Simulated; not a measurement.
## Band gap of TiO2 (I4₁/amd, No. 141, 6 atoms in the cell; start mp-34688; metastable phase) at several levels of theory

No measured value is used here.

```json
[
 {"level (code)": "LDA", "value (eV)": "___", "cell (Å³/atom)": "11.02"},
 {"level (code)": "PBEsol", "value (eV)": "2.11 (indirect)", "cell (Å³/atom)": "11.31"},
 {"level (code)": "r²SCAN", "value (eV)": "2.54 (indirect)", "cell (Å³/atom)": "11.31"},
 {"level (code)": "dielectric-dependent PBEsol hybrid", "value (eV)": "___", "cell (Å³/atom)": "11.31"},
 {"level (code)": "HSE06", "value (eV)": "3.65 (indirect)", "cell (Å³/atom)": "11.31"},
 {"level (code)": "PBE0", "value (eV)": "4.39 (indirect)", "cell (Å³/atom)": "11.31"},
 {"level (code)": "r²SCAN0", "value (eV)": "4.71 (indirect)", "cell (Å³/atom)": "11.31"}
]
```

### Question
What belongs in the gaps?

### Answer

- LDA, value (eV): 2.09 (indirect)
- dielectric-dependent PBEsol hybrid, value (eV): 3.40 (indirect)

Computed values are for a static lattice.  The dielectric-dependent PBEsol hybrid took an exact-exchange fraction of 0.150 (1/ε∞ as computed). Values are at the PBEsol cell; LDA at the level's own relaxed cell. Cutoffs and k meshes differ between the levels. The program's density-functional and Hartree–Fock values are scalar-relativistic unless marked +SOC, with PAW data made under PBE.

A start named mp-… is a Materials Project structure, which need not be a measured phase.
